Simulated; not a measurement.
The reference is Y in the hcp (Mg type) structure (space group P6_3/mmc, No. 194; relaxed with 0.1 eV smearing).

```yaml
crystal:
  lattice:
    - [3.65239, 0.00000, 0.00000]
    - [-1.82620, 3.16306, 0.00000]
    - [0.00000, 0.00000, 5.70303]
  atoms:
    - { symbol: Y, position: [0.33333, 0.66667, 0.75000] }
    - { symbol: Y, position: [0.66667, 0.33333, 0.25000] }
```

Cartesian axes are those of the cell as printed.

The values are results of PBE, scalar-relativistic without spin-orbit coupling, earlier PAW set, not measurements.

Base values:

The shortest interatomic distance comes out as 3.547 Å.

The change: tensor shear ε_xy = −0.82 % (engineering shear γ = -0.0164); the atoms relax in the strained cell.

**Question.** What happens to the stress?

**Answer.** The stress (xx, yy, zz, yz, xz, xy; compression positive) is (0.0, 0.0, 0.0, 0.0, 0.0, 0.4) GPa.

**Question.** What happens to the shortest interatomic distance?

**Answer.** The shortest interatomic distance drops by 0.003 Å (3.547 Å → 3.544 Å).

Stability against distortions was not tested. The final runs are not spin-polarised.
